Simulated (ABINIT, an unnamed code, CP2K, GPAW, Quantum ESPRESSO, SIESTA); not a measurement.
## Code comparison for Ba2IrO4 (I4/mmm, 7 atoms in the cell)

Self-consistent single point.

```xyz
7
Lattice="-2.0165 2.0165 6.7184 2.0165 -2.0165 6.7184 2.0165 2.0165 -6.7184" Properties=species:S:1:pos:R:3 pbc="T T T"
Ba     0.0000     0.0000     4.7688
Ba     0.0000     0.0000     8.6679
Ir     0.0000     0.0000     0.0000
O      0.0000     2.0165     0.0000
O      2.0165     0.0000     0.0000
O      0.0000     0.0000     2.0721
O      0.0000     0.0000    11.3647
```

All programs got the same cell, k-point mesh and kind of occupations (in the unnamed code's words: kpoints.mp_grid.grid = 7 7 7; scf.occupations.method = fermi_dirac; scf.occupations.width = 0.0073 Ry); potentials, basis and cutoffs are each program's usual ones.

```tsv
code	model	pressure (GPa)	largest force (eV/Å)	k-points	cutoff
unnamed code	LDA (PW92), PAW files made with PBE	-9.55	0.303	40	30.9 Ry
CP2K	LDA (Pade form), GPW, DZVP-MOLOPT-SR-GTH basis, GTH-PADE potentials (GTH_POTENTIALS)	-9.54	0.617	172	grid 500 Ry
ABINIT	LDA (PW92), norm-conserving pseudopotentials (PseudoDojo nc-sr-04 LDA standard)	-9.58	0.338	40	42 Ha
Quantum ESPRESSO	LDA (PZ), GBRV 1.5 ultrasoft (LDA) pseudopotentials	-7.97	0.289	40	40 Ry
SIESTA	LDA PW92, numerical atomic orbitals DZP, PseudoDojo LDA standard norm-conserving potentials (rewritten from UPF to PSML)	-5.38	1.259	172	grid 350 Ry
GPAW	LDA (Perdew-Wang 92), GPAW PAW datasets LDA (gpaw-data 1.0.1)	–	0.438	40	900 eV
```

Size of the force on each atom (eV/Å): Sizes of forces hide their directions.

| code | Ba1 | Ba2 | Ir3 | O4 | O5 | O6 | O7 |
|---|---|---|---|---|---|---|---|
| unnamed code | 0.194 | 0.194 | 0.000 | 0.000 | 0.000 | 0.303 | 0.303 |
| CP2K | 0.076 | 0.076 | 0.000 | 0.000 | 0.000 | 0.617 | 0.617 |
| ABINIT | 0.204 | 0.204 | 0.000 | 0.000 | 0.000 | 0.338 | 0.338 |
| Quantum ESPRESSO | 0.147 | 0.147 | 0.000 | 0.000 | 0.000 | 0.289 | 0.289 |
| SIESTA | 1.259 | 1.259 | 0.000 | 0.000 | 0.000 | 0.130 | 0.130 |
| GPAW | 0.154 | 0.154 | 0.000 | 0.000 | 0.000 | 0.438 | 0.438 |

A dash marks a value that a program does not give, or that is left out as unsure.

The spread over the programs that give each value: pressure within 4.20 GPa; largest force within 0.970 eV/Å.

The starting cell comes from a database of computed structures (which also holds hypothetical and non-ambient phases and stackings), without a prior relaxation at this level. On the unnamed code's run: Spin-orbit coupling is off. Spin polarisation is off; with an odd number of electrons in the cell that forces a metal, and a magnetic state may lie lower. In the base run, with a pressure of about -9 GPa the cell is away from its equilibrium volume at this level.

Question: Why do the programs differ, and what cannot be compared?

Answer: Differences of this kind can come from the potentials, where these differ, and from what each basis and cutoff leave unconverged. The valence holds different numbers of electrons (unnamed code 61, CP2K 61, ABINIT 61, Quantum ESPRESSO 59, SIESTA 61, GPAW 59). The zero of total energies and Fermi levels follows the potentials and each program's conventions, so they are not compared here. CP2K and SIESTA use small atom-centred bases, whose incompleteness enters pressures, forces and empty levels differently from a plane-wave cutoff. The unnamed code's pressure is given at a fixed set of plane waves, as the other plane-wave codes print theirs; with its correction for the finite basis it is -9.12 GPa (the shift of 0.43 GPa shows how far the cutoff is from converged). The unnamed code's smearing width was typed in Ry to four decimals, so it matches the others to a few per cent. The pressure of GPAW is left out: its cutoff lies under the one at which its stress was checked. The same LDA comes in different parametrisations, which differ slightly. The programs reduce the same mesh by symmetry to different extents, which changes the work and not the result. In the pressure, Quantum ESPRESSO (by 1.58) and SIESTA (by 4.17) lie more than 1 GPa from the median of the plane-wave programs. In the sizes of the forces, CP2K (by 0.296), SIESTA (by 1.085) and GPAW (by 0.117) lie more than 0.08 eV/Å from the median of the plane-wave programs.

Left out of this page: FLEUR (not drawn, or without a comparable value).

Keys are those of the unnamed code.
